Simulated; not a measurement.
K2S: response to strain

The reference is K2S in the anti-fluorite structure (space group Fm-3m, No. 225).

```xyz
3
Lattice="0.0000 3.7310 3.7310 3.7310 0.0000 3.7310 3.7310 3.7310 0.0000" Properties=species:S:1:pos:R:3 pbc="T T T"
K      1.8655     1.8655     1.8655
K      5.5965     5.5965     5.5965
S      0.0000     0.0000     0.0000
```

Cartesian axes are those of the cell as printed.

Strains are applied to the cell and any free atomic positions relax.

Method: PBE/PAW, without spin-orbit coupling.

Candidates:
(a) uniaxial strain ε_zz = −1.50 %
(b) uniaxial strain ε_zz = −2.50 %
(c) uniaxial strain ε_zz = −0.50 %

Notes on the quantities. energy relative to the base: free energy F.

Order them by energy relative to the base, lowest first.

(c) uniaxial strain ε_zz = −0.50 % (+0.1 meV/atom), (a) uniaxial strain ε_zz = −1.50 % (+0.9 meV/atom), (b) uniaxial strain ε_zz = −2.50 % (+2.4 meV/atom)

Stability against distortions was not tested.
